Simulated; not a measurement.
Take NbP (space group I4_1md, No. 109; a = 3.347 Å, c = 11.427 Å) as the base.

(Cell as relaxed with PBE.)

Levels (PAW): PBE (420 eV, no spin-orbit coupling); r2SCAN (500 eV, no spin-orbit coupling).

Each level relaxes its own structure.

```tsv
base	PBE	r2SCAN
volume per atom	16.00 Å³	15.96 Å³
lattice parameter a	3.347 Å	3.340 Å
band gap	zero	zero
```

Modification: cell and atoms relaxed at a pressure of 4.5 GPa.

```tsv
quantity	PBE	r2SCAN
c/a ratio	3.400	[?]
shortest interatomic distance	2.523 Å	[?]
```

Problem. Predict the r2SCAN column.

Solution. 
- c/a ratio, r2SCAN: 3.414
- shortest interatomic distance, r2SCAN: 2.521 Å

PBE's c/a ratio lies 0.014 below r2SCAN's; PBE's shortest interatomic distance lies 0.002 Å above r2SCAN's (0.1 %). Neither level is exact; r2SCAN is the comparison here, not a measurement.

Load acts through the strain it causes; cell and atoms are relaxed under it. Whether these cells are dynamically stable was not tested. The final runs are not spin-polarised. NbP is a Weyl semimetal, so the zero gap is a property of the material.
